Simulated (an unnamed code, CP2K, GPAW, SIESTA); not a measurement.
MgBr2 (P-3m1, 3 atoms in the cell) computed with different codes at matched settings

Band-structure calculation.

```
MgBr2
1.0
    3.76142     0.00000     0.00000
   -1.88071     3.25748     0.00000
    0.00000     0.00000     6.24251
Mg Br
1 2
Direct
  0.00000   0.00000   0.00000
  0.33333   0.66667   0.23348
  0.66667   0.33333   0.76652
```

Shared settings, as the unnamed code writes them: kpoints.mp_grid.grid = 10 10 6; scf.occupations.method = fixed. Potentials and cutoffs stand in the table.

```tsv
code	model	gap along the path (eV)	smallest direct gap (eV)	cutoff
unnamed code	LDA (PW92), default PAW files made with PBE	4.32	4.32	default
CP2K	LDA (Pade form), GPW, DZVP-MOLOPT-SR-GTH basis, GTH-PADE potentials (GTH_POTENTIALS)	4.27	4.27	grid 1000 Ry
SIESTA	LDA PW92, numerical atomic orbitals TZP, PseudoDojo LDA standard norm-conserving potentials (rewritten from UPF to PSML)	4.63	4.63	grid 300 Ry
GPAW	LDA (Perdew-Wang 92), GPAW PAW datasets LDA (gpaw-data 1.0.1)	4.33	4.33	850 eV
```

The spread over the programs that give each value: gap along the path within 0.36 eV; smallest direct gap within 0.36 eV.

CP2K and SIESTA use small atom-centred bases, whose incompleteness enters pressures, forces and empty levels differently from a plane-wave cutoff.

In the gap along the path, SIESTA stands apart from the plane-wave programs.

The starting cell comes from a database of computed structures (which also holds hypothetical and non-ambient phases and stackings), without a prior relaxation at this level. Its lattice was rescaled by a random factor within 2.5 % of one.

Left out of this page: Quantum ESPRESSO and Elk (not drawn, or without a comparable value).

Keys are those of the unnamed code.
